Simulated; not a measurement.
## PBE against r2SCAN: ZrGe, pressure 30 GPa

Take ZrGe (space group Pnma, No. 62; a = 7.1087 Å, b = 3.9407 Å, c = 5.4255 Å; a cell from a computed database, its experimental status unchecked) as the base.

(Cell as relaxed with PBE.)

Levels (PAW, earlier PAW set): PBE (420 eV, no spin-orbit coupling); r2SCAN (500 eV, no spin-orbit coupling).

Each level relaxes its own structure.

| base | PBE | r2SCAN |
|---|---|---|
| volume per atom | 19.00 Å³ | 18.80 Å³ |
| band gap | zero | zero |

It is then changed as follows: cell and atoms relaxed at a pressure of 30 GPa.

| quantity | PBE | r2SCAN |
|---|---|---|
| volume per atom | 16.07 Å³ | (withheld) |
| band gap | zero | (withheld) |

Q: Predict the r2SCAN column.

A: 
- volume per atom, r2SCAN: 16.01 Å³
- band gap, r2SCAN: zero

PBE's volume per atom lies 0.054 Å³ above r2SCAN's (0.3 %); the two agree on the band gap. Neither level is exact; r2SCAN is the comparison here, not a measurement.

Load acts through the strain it causes; cell and atoms are relaxed under it. Stability against distortions was not tested. No other phases were tried under pressure. The final runs are not spin-polarised.
